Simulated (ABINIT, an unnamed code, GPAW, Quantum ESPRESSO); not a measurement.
**One structure in several programs: CoReO4 (Cmmm, 6 atoms in the cell)**

Self-consistent single point.

```
CoReO4
1.0
    3.10934    -3.25950     0.00000
    3.10934     3.25950     0.00000
    0.00000     0.00000     2.81072
Co Re O
1 1 4
Cartesian
  0.00000   0.00000   0.00000
  3.10934   0.00000   1.40536
  3.10934  -1.36964   0.00000
  3.10934   1.36964   0.00000
  1.25785   0.00000   1.40536
  4.96083   0.00000   1.40536
```
Moments meant for the start (each program seeds them in its own way; μB, in the order of the atoms Co Re O O O O): 3.0 0.0 0.0 0.0 0.0 0.0.

All programs got the same cell, k-point mesh and kind of occupations, and the same starting moments (in the unnamed code's words: kpoints.mp_grid.grid = 4 4 7; magnetization.spin_polarized = true; scf.occupations.method = fermi_dirac; scf.occupations.width = 0.0073 Ry); potentials, basis and cutoffs are each program's usual ones.

| code | model | pressure (GPa) | largest force (eV/Å) | cutoff |
|---|---|---|---|---|
| GPAW | PBEsol, GPAW PAW datasets PBEsol (made by gpaw-setup) | – | 0.318 | 900 eV |
| ABINIT | PBEsol, norm-conserving pseudopotentials (PseudoDojo nc-sr-04 PBEsol standard) | 3.50 | 0.582 | 48 Ha |
| unnamed code | PBEsol, PAW files made with PBE | 3.96 | 0.611 | default |
| Quantum ESPRESSO | PBEsol, PSlibrary PAW (PBE) pseudopotentials | 3.37 | 0.492 | 60 Ry |

Size of the force on each atom (eV/Å):

```
code                Co1    Re2     O3     O4     O5     O6
----------------  -----  -----  -----  -----  -----  -----
GPAW              0.000  0.000  0.309  0.309  0.318  0.318
ABINIT            0.000  0.000  0.462  0.462  0.582  0.582
unnamed           0.000  0.000  0.497  0.497  0.611  0.611
Quantum ESPRESSO  0.000  0.000  0.400  0.400  0.492  0.492
```

A dash marks a value that a program does not give, or that is left out as unsure.

The spread over the programs that give each value: pressure within 0.59 GPa; largest force within 0.293 eV/Å.

The starting cell comes from a database of computed structures (which also holds hypothetical and non-ambient phases and stackings), without a prior relaxation at this level. Its lattice was rescaled by a random factor within 2.5 % of one. On the unnamed code's run: Spin-orbit coupling is off. The starting moments vanished, as they did in the other three programs: all four runs ended non-magnetic, which need not be the lowest state. The program warned that a starting moment was not kept. In the base run, with a pressure of about 5 GPa the cell is away from its equilibrium volume at this level. Without a gap this mesh is coarse (it stands for a supercell whose shortest vector is 18 Å).

### Question
Why do the programs differ, and what cannot be compared?

### Answer
Differences of this kind can come from the potentials, where these differ, and from what each basis and cutoff leave unconverged. The valence holds different numbers of electrons (GPAW 46, ABINIT 56, the unnamed code 56, Quantum ESPRESSO 48). The zero of total energies and Fermi levels follows the potentials and each program's conventions, so they are not compared here. The unnamed code's pressure is given at a fixed set of plane waves, as the other plane-wave codes print theirs; with its correction for the finite basis it is 4.56 GPa (the shift of 0.60 GPa shows how far the cutoff is from converged). The unnamed code's smearing width was typed in Ry to four decimals, so it matches the others to a few per cent. The pressure of GPAW is left out: its cutoff lies under the one at which its stress was checked.

Keys are those of the unnamed code.
